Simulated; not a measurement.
Band offset of LiBr/KF (001) on LiBr by the potential line-up, from a (001) superlattice of 6 layers of LiBr and 6 of KF (both in the rock salt type), in-plane lattice that of LiBr; the cell holds Li6Br6K6F6. Offsets are the edge of KF less that of LiBr.

Levels used, each named beside its values: PBE (plane waves to 420 eV, PAW); HSE06 (plane waves to 420 eV, PAW). Geometries and values that name no level are of the first. Scalar-relativistic, without spin–orbit coupling; PBE gaps are too small against experiment. Its k-point mesh 6×6×1, Fermi–Dirac width 0.01 eV. HSE06 ran on meshes of its own (4×4×1, 5×5×4); its edges and gaps are taken over the mesh and over extra points off it, mostly where PBE has its edges.

| quantity (eV) | LiBr | KF |
|---|---|---|
| valence edge over the bulk's mean potential (HSE06) | -0.120 | -3.191 |
| conduction edge over the same (HSE06) | 6.011 | 4.600 |

In the superlattice the mean electrostatic potential energy in KF lies +1.954 eV against that in LiBr (PBE).

Question: Work out the offsets and the type of alignment.

Answer: Valence: -3.191 − (-0.120) + (+1.954) = -1.12 eV. Conduction: 4.600 − (6.011) + (+1.954) = +0.54 eV. The junction is type I (straddling).
